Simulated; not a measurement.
Start of a relaxation of wurtzite AlN (0 0 1) on wurtzite ZnO (0 0 1) (film strained to the substrate, started from cuts of the bulks and a machine-learned relaxation; slabs Zn6O6 and Al6N6), prepared with a machine-learned potential:

```xyz
24
Lattice="3.2795 0.0000 0.0344 1.6397 2.8401 -0.0350 -0.3627 0.6212 30.2345" Properties=species:S:1:pos:R:3 pbc="T T T"
Zn     1.7004     0.1070     1.4783
Zn     3.3235     1.2257     4.1441
O      1.6905     0.2626     3.4422
O      3.3479     1.0370     0.7673
Zn     1.6660     0.4149     6.8108
Zn     3.2655     1.4485     9.4677
O      1.6327     0.4871     8.7896
O      3.3127     1.3464     6.1139
Zn     1.5821     0.4868    12.1298
Zn     3.1735     1.3738    14.8039
O      1.5411     0.4179    14.1146
O      3.2294     1.4217    11.4539
Al     3.1292     3.2493    17.2299
Al     3.0984     1.3706    19.6393
N      3.1032     3.2561    19.1576
N      3.1345     1.3496    16.8172
Al     3.0702     3.2838    21.9914
Al     3.0450     1.4216    24.4145
N      3.0495     3.3069    23.9130
N      3.0752     1.3826    21.5663
Al     3.0213     3.3810    26.7654
Al     2.9999     1.5947    29.1633
N      3.0041     3.4758    28.6892
N      3.0263     1.4782    26.3387
```

All values below come from PBE (plane waves to 420 eV, PAW). Scalar-relativistic, without spin–orbit coupling; the runs are not spin-polarised. Its k-point mesh 8×8×1, Fermi–Dirac width 0.05 eV.

Held fixed: cell quantities a, b, gamma; free forces relaxed under 0.04 eV/Å.

Task: What does it relax into, and how much energy is released?

Result: The energy falls by 0.057 eV, and the end is nearly trigonal (P3m1), with the atoms lined up in straight columns along the stacking direction. A symmetry search labels it Cm only because of small sideways offsets left at this force threshold.

```xyz
24
Lattice="3.2795 0.0000 0.0366 1.6398 2.8401 -0.0367 -0.3431 0.5930 30.3354" Properties=species:S:1:pos:R:3 pbc="T T T"
Zn     1.6976     0.1319     1.4967
Zn     3.3086     1.1412     4.1618
O      1.6765     0.1806     3.4592
O      3.3454     1.0651     0.7962
Zn     1.6395     0.2549     6.8257
Zn     3.2488     1.2559     9.4898
O      1.6166     0.2951     8.7926
O      3.2871     1.1877     6.1275
Zn     1.5775     0.3561    12.1532
Zn     3.1849     1.3457    14.8444
O      1.5531     0.3851    14.1195
O      3.2252     1.2893    11.4571
Al     3.1563     3.2823    17.2854
Al     3.1294     1.4340    19.7142
N      3.1342     3.3188    19.2338
N      3.1614     1.3807    16.8755
Al     3.1025     3.3727    22.0696
Al     3.0758     1.5254    24.4983
N      3.0806     3.4102    24.0153
N      3.1076     1.4708    21.6602
Al     3.0491     3.4656    26.8543
Al     3.0227     1.6198    29.2760
N      3.0274     3.5041    28.7998
N      3.0542     1.5636    26.4439
```
